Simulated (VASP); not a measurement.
ZnS: energy against strain

ZnS (zinc blende, F-43m, 18.594 Å³/atom and stress up to 0.13 GPa in the relaxed cell, cube axes along x, y and z) under a strain ε along a cube axis (axis z), the other axes held. LDA in VASP (plane waves, PAW), 480 eV, 10×10×10 Γ-centred mesh, Gaussian smearing 0.05 eV; ions are relaxed, or left where forces stay under 0.02 eV/Å, within the symmetry of each cell. Against the start cell, which lies near the measured one, the relaxed cell differs by -6.1 % in volume; the values below rest on it.

Here s stands for strain and y for E less E0.

| strain (%) | E less E0 (meV/atom) |
|---|---|
| -1.50 | 1.90 |
| -1.00 | 0.92 |
| -0.50 | 0.28 |
| 0.00 | 0.00 |
| 0.50 | 0.05 |
| 1.00 | 0.43 |
| 1.50 | 1.15 |
| 3.00 | ? |

Problem. Fit y against s with a parabola, and predict the withheld value at s = 3.00.

Solution. Least squares gives y = -0.003 - 0.2471·s + 0.6790·s². Residuals (row less fit): 0.005, -0.003, -0.010, 0.003, 0.007, 0.001, -0.004; standard error 0.007 (degrees of freedom: 4). Twice the quadratic coefficient over the volume, 2 × 0.6790 meV × 10⁴ × 0.1602 / 18.594 Å³, is the elastic constant C11 = 117.0 ± 0.5 GPa (± standard error of the fit, which holds the terms cut off). At the withheld row, y = -0.003 - 0.2471 × 3.0 + 0.6790 × 3.0² = 5.367 meV/atom. The calculation gives 5.26 meV/atom, 0.107 meV/atom below the prediction (2.0 % of the range of y in the table). The row lies outside the fitted rows, so this is an extrapolation. From the scatter of the fitted rows alone, a prediction at this place has a standard error of 0.028 meV/atom, so the miss is 3.8 times that.

A polynomial of degree 3 through the 12 other runs of the series gives 5.27 there, so most of the miss is curvature that the fit leaves out. Rows are the converged runs of the series near zero and its far end; series whose fitted rows scatter by over a few per cent of the range, as at a crossing or softening among them, aren't shown in this form, nor equations of state whose B0' disagrees with the runs' pressures. Most that stay on the fit to the last digits aren't either.
